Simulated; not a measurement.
The reference is MnPt₃ in the Cu3Au type structure (space group Pm-3m, No. 221; a = 3.873 Å; ferromagnetic; relaxed with 0.1 eV smearing). Axes: x, y, z lie along the cube axes.

Level of theory: plane-wave PAW DFT at the PBEsol level (unnamed code 420 eV), without spin-orbit coupling.

It is then changed as follows: a pure shear with ε_xz = ε_zx = 0.0133; the atoms relax in the strained cell.

Stress of the strained cell less that of the base (GPa, compression positive):
```
    0.4     0.0    -3.5
    0.0    -0.1     0.0
   -3.5     0.0     0.4
```

Question: Which secant stiffness values (nonlinear terms included at this strain) does this give?

Answer: −Δσ/γ with γ = 2ε = 0.0266: C55 ≈ 132 GPa.

As a check, the harmonic strain energy −½ V₀ Δσ:ε is 4.2 meV/atom; the computed energy rise is 4.2 meV/atom.

The magnetic state is the one reached from the starting moments; the real material's order can differ, and small cells can't hold many antiferromagnetic ones. Stability against distortions was not tested.
